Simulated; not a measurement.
```
CELL_PARAMETERS angstrom
     15.00000     0.00000     0.00000
      0.00000    15.50000     0.00000
      0.00000     0.00000     5.63824
ATOMIC_POSITIONS crystal
  In 0.39141 0.43932 0.00326
  N  0.37536 0.43036 0.37274
  In 0.39141 0.56068 0.50326
  N  0.37536 0.56964 0.87274
  In 0.50000 0.37865 0.50326
  N  0.50000 0.36072 0.87274
  In 0.50000 0.62135 0.00326
  N  0.50000 0.63928 0.37274
  In 0.60859 0.43932 0.00326
  N  0.62464 0.43036 0.37274
  In 0.60859 0.56068 0.50326
  N  0.62464 0.56964 0.87274
```

These are PBE (plane waves to 420 eV, PAW) values and carry that method's errors. Mesh 1×1×6. No spin polarisation, so a magnetic state wasn't tested. Isolated but for its images some 11 Å away. An idealised model, cut from the bulk lattice. Only distortions within the start's symmetry and period were free. Values not marked SOC lack spin–orbit coupling. On relaxing, bonds broke or formed, so the name tells the start alone.

Tabulate the two highest filled and two lowest empty levels along the axis, from the valence top.


```
k (2π/c)  v2 (eV)  v1 (eV)  c1 (eV)  c2 (eV)
--------  -------  -------  -------  -------
0.000        0.00     0.00     0.71     2.00
0.042        0.00     0.00     0.74     1.99
0.083        0.00     0.00     0.85     1.96
0.125        0.00     0.00     1.00     1.92
0.167       -0.01    -0.01     1.17     1.88
0.208       -0.02    -0.02     1.35     1.83
0.250       -0.03    -0.03     1.52     1.80
0.292       -0.04    -0.04     1.69     1.79
0.333       -0.06    -0.06     1.80     1.84
0.375       -0.08    -0.08     1.83     1.95
0.417       -0.11    -0.11     1.88     2.01
0.458       -0.13    -0.13     1.94     2.03
0.500       -0.15    -0.15     2.00     2.00
```
